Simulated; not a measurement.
The parent structure is TaC in the rock salt structure (space group Fm-3m, No. 225; a = 4.462 Å). Axes: x, y, z lie along the cube axes.

Structures relaxed with r2SCAN (PAW; 500 eV plane waves; no spin-orbit coupling).

Base:

Simulated powder pattern, Cu Kα1, λ = 1.54056 Å (kinematic, ideal powder, no thermal factors, no anomalous dispersion; the 10 strongest lines at most, above 2 %, up to 2θ = 90°):

```
2θ (°)  I/Imax (%)    hkl
------  ----------  -----
34.79          100  (111)
40.39           63  (200)
58.45           43  (220)
69.85           43  (311)
73.45           15  (222)
87.34          7.3  (400)
```

It is then changed as follows: a pure shear with ε_yz = ε_zy = -0.0199; the atoms relax in the strained cell.

Task: How do the reflections move or split?

Result: 
Simulated powder pattern, Cu Kα1, λ = 1.54056 Å (kinematic, ideal powder, no thermal factors, no anomalous dispersion; the 10 strongest lines at most, above 2 %, up to 2θ = 90°):

```json
[
 {"2θ (°)": "34.33", "d (Å)": "2.610", "I/Imax (%)": "100", "hkl": "(1 1 -1)"},
 {"2θ (°)": "35.28", "d (Å)": "2.542", "I/Imax (%)": "93", "hkl": "(111)"},
 {"2θ (°)": "40.39", "d (Å)": "2.231", "I/Imax (%)": "41", "hkl": "(200)"},
 {"2θ (°)": "40.42", "d (Å)": "2.230", "I/Imax (%)": "81", "hkl": "(020)"},
 {"2θ (°)": "57.20", "d (Å)": "1.609", "I/Imax (%)": "15", "hkl": "(0 2 -2)"},
 {"2θ (°)": "58.47", "d (Å)": "1.577", "I/Imax (%)": "56", "hkl": "(220)"},
 {"2θ (°)": "69.02", "d (Å)": "1.360", "I/Imax (%)": "29", "hkl": "(1 3 -1)"},
 {"2θ (°)": "69.57", "d (Å)": "1.350", "I/Imax (%)": "14", "hkl": "(3 1 -1)"},
 {"2θ (°)": "70.76", "d (Å)": "1.330", "I/Imax (%)": "27", "hkl": "(131)"},
 {"2θ (°)": "72.34", "d (Å)": "1.305", "I/Imax (%)": "15", "hkl": "(2 2 -2)"}
]
```

The indices refer to the base's conventional cell; one index is shown for lines that coincide. The space group is now Immm (No. 71).

Stability against distortions was not tested. All final runs are without spin polarisation. An odd electron count without spin: TaC.
